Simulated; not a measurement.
Band-edge transport in semiconductors and insulators: CdTe (F-43m) under several functionals (unnamed code without spin-orbit coupling). The PBE cell:

CdTe is taken in the cubic space group F-43m (No. 216), the zinc blende structure, Pearson symbol cF8. Lattice parameters: a = 6.618 Å, b = 6.618 Å, c = 6.618 Å, α = 90.00°, β = 90.00°, γ = 90.00°. Cd on 4a is coordinated by 4 Te at 2.866 Å (tetrahedral). Te on 4d sees 4 Cd at 2.866 Å (tetrahedral). (Neighbours: up to the widest gap in distance over summed covalent radii, below 1.35, at either atom; cation-cation and far metal-metal contacts left out.)
(The calculation used a cell of 2 atoms; values per cell refer to that cell.)

```
Functional  cell relaxed with  volume (Å³/atom)  band gap  electron conductivity mass  hole conductivity mass  Seebeck coefficient, n-type 1e19 cm⁻³
----------  -----------------  ----------------  --------  --------------------------  ----------------------  -------------------------------------
PBE                       PBE             36.23   0.59 eV                    0.064 mₑ                 0.64 mₑ                               -48 μV/K
PBEsol                 PBEsol             34.16   0.65 eV                    0.066 mₑ                 0.57 mₑ                               -48 μV/K
r2SCAN                 PBEsol             34.16   1.27 eV                    0.105 mₑ                 0.58 mₑ                               -67 μV/K
HSE06                  PBEsol             34.16   1.62 eV                    0.111 mₑ                 0.55 mₑ                               -70 μV/K
```

For the band gap, PBE gives 0.59 eV and HSE06 1.62 eV: PBE lies 64 % below.

The PBE and HSE06 rows stand on cells whose volumes differ by 6.1 %, so the difference holds the effect of the cell as well as that of the functional.

Masses are for dilute carriers at 300 K, harmonic means over directions unless an axis is named. Seebeck coefficients are for the stated density at 300 K, with one relaxation time for all states and whether or not that doping can be reached. Spin-orbit coupling is left out; without it the gap and masses of crystals with these elements can be far off.
